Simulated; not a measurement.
A geometry from early in the relaxation of a 2x1 cell of the 1x1 (10-10) surface of wurtzite AlN (cut with top plane Al + N), relaxed from a rattled start.

```
CELL_PARAMETERS angstrom
      6.26051     0.00000     0.00000
      0.00000     5.01816     0.00000
      0.00000     0.00000    28.50000
ATOMIC_POSITIONS crystal
  Al 0.25000 0.02241 0.35083
  Al 0.75000 0.02241 0.35083
  N  0.25000 0.37314 0.34316
  N  0.75000 0.37314 0.34316
  Al 0.00000 0.48987 0.37024
  Al 0.50000 0.48987 0.37024
  N  0.00000 0.87145 0.37292
  N  0.50000 0.87145 0.37292
  Al 0.00000 0.99850 0.43815
  Al 0.50000 0.99850 0.43815
  N  0.00000 0.37756 0.43675
  N  0.50000 0.37756 0.43675
  Al 0.25000 0.49439 0.46754
  Al 0.75000 0.49439 0.46754
  N  0.25000 0.87668 0.46832
  N  0.75000 0.87668 0.46832
  Al 0.25087 0.00009 0.53314
  Al 0.74676 0.99854 0.53222
  N  0.25386 0.37025 0.53286
  N  0.75047 0.36807 0.53123
  Al 0.99888 0.49827 0.56134
  Al 0.49470 0.49658 0.56158
  N  0.00116 0.87812 0.56208
  N  0.50051 0.88222 0.56298
  Al 0.99616 0.99340 0.63062
  Al 0.50313 0.98955 0.62816
  N  0.99985 0.36610 0.62846
  N  0.49841 0.36351 0.62629
  Al 0.25229 0.52420 0.64993
  Al 0.75013 0.52328 0.64898
  N  0.25385 0.87238 0.65723
  N  0.74773 0.87732 0.65416
```

Slab: 32 atoms, 8.9 Å thick at the start (thin: gaps and levels are the slab's own); k 3x4x1, smearing 0.01 eV, dipole-corrected; one frame; no spin, no spin-orbit, no U.

Which of the free atoms feel forces over three tenths of the largest with PBE, and what are they? Held atoms (counted from 1): 1, 2, 3, 4, 5, 6, 7, 8, 9, 10, 11, 12, 13, 14, 15, 16.



| atom | Fx (eV/Å) | Fy | Fz |
|---|---|---|---|
| Al25 | 1.23 | -0.42 | -0.46 |
| N19 | -0.82 | 0.76 | -0.71 |
| N32 | 0.15 | -0.89 | 0.80 |
| N20 | -0.23 | 1.10 | 0.22 |
| Al22 | 1.02 | 0.35 | 0.25 |
| N28 | 0.27 | 1.03 | 0.29 |
| Al26 | -0.97 | -0.02 | 0.17 |
| Al18 | 0.53 | -0.70 | -0.08 |
| N27 | 0.13 | 0.82 | -0.25 |
| Al17 | -0.14 | -0.74 | -0.41 |
| N24 | -0.14 | -0.74 | -0.12 |
| Al29 | -0.15 | -0.53 | -0.28 |
| N23 | -0.27 | -0.16 | 0.47 |
| N31 | -0.37 | 0.34 | -0.25 |
| Al30 | -0.32 | -0.09 | -0.23 |
